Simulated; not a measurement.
# SiC under a change: H interstitial (started 1.97 Å from the nearest host atom), symmetric start

Base system: an 8-atom supercell of SiC (space group P6_3mc, No. 186; a = 3.0776 Å, c = 10.0763 Å) at its relaxed geometry.

Perturbation: a neutral H interstitial (started 1.97 Å from the nearest host atom), symmetric start, atoms relaxed at fixed cell.

Calculations: r2SCAN (plane waves to 500 eV, PAW, no SOC). Settings: 9×9×9 k-points, 0.01 eV Fermi–Dirac smearing.

```tsv
quantity	base	changed	shift
pressure	0.0 GPa	5.1 GPa	+5.1 GPa
largest displacement of a host atom from its site in the perfect cell	–	0.06 Å	–
final site of the added atom	–	3 Si at 1.88 Å (trigonal pyramidal)	–
```

Final structure:

```yaml
crystal:
  lattice:
    - [3.07761, 0.00000, 0.00000]
    - [-1.53880, 2.66529, 0.00000]
    - [-1.53880, -2.66529, 10.07629]
  atoms:
    - { symbol: Si, position: [0.00047, 0.00047, 0.00047] }
    - { symbol: Si, position: [0.49411, 0.49411, 0.49411] }
    - { symbol: Si, position: [0.41481, 0.08147, 0.74814] }
    - { symbol: Si, position: [0.58039, 0.91372, 0.24705] }
    - { symbol: C, position: [0.81633, 0.81633, 0.81633] }
    - { symbol: C, position: [0.30857, 0.30857, 0.30857] }
    - { symbol: C, position: [0.22228, 0.88895, 0.55562] }
    - { symbol: C, position: [0.39447, 0.72780, 0.06114] }
    - { symbol: H, position: [0.01983, 0.35316, 0.68650] }
```

The magnetic state is the one reached from the starting moments; the real material's order can differ, and small cells can't hold many antiferromagnetic ones. The cell is small, so the values are those of an ordered compound at a high defect concentration; dilute-limit values will differ. The mesh was chosen for an insulator and is coarse for the gapless case. The defect started on the symmetric site and kept its symmetry, so it may sit on a saddle. The defect cell is spin-polarised and ends with 0.6 μB, a fractional moment that hangs on the mesh and smearing.

The program is a first-principles code.
